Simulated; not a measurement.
# How the Voigt–Reuss–Hill bulk modulus of ZrO2 (P4₂/nmc, No. 137; high-temperature phase) moves with the method

No measured value is used here.

```csv
level (code),value (GPa),cell (Å³/atom)
LDA,___,10.78
PBE,164,11.54
r²SCAN,188,11.30
```

Fill in the missing entries.


- LDA, value (GPa): 210

Each level is taken at its own relaxed cell. Cutoffs differ between the levels. The program's density-functional and Hartree–Fock values are scalar-relativistic unless marked +SOC, with PAW data made under PBE.
